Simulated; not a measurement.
# A computed series for Zn: element substitutions

Start from Zn in the hcp (Mg type) structure (space group P6_3/mmc, No. 194).

Zn has the hexagonal space group P6₃/mmc (No. 194), the hcp (Mg type) structure, Pearson symbol hP2. Conventional cell: a = b = 2.647 Å, c = 4.679 Å, α = β = 90.00°, γ = 120.00°. Zn on 2d sees 6 Zn at 2.647 Å and 6 Zn at 2.795 Å (anticuboctahedral). (Neighbours: up to the widest gap in distance over summed covalent radii, below 1.35, at either atom.)

Each row replaces one element on all its sites; cell and atoms are relaxed.

All numbers come from r2SCAN (PAW; 500 eV plane waves; scalar-relativistic without spin-orbit coupling).

```
variant  c/a ratio  lattice parameter a
-------  ---------  -------------------
base         1.768              2.647 Å
Zn → In      1.648              3.333 Å
Zn → Mn      1.624              2.455 Å
Zn → Be      1.574              2.264 Å
```

Stability against distortions was not tested. For In and Mn in this form, whether it has been made was not checked. The Mn row is for a non-magnetic state: parallel starting moments were not kept. An antiferromagnetic order could lie lower in energy and change a and c/a. The final runs are not spin-polarised. This is not the structure that In has at room temperature and ambient pressure. This is not the structure that Mn has at room temperature and ambient pressure.
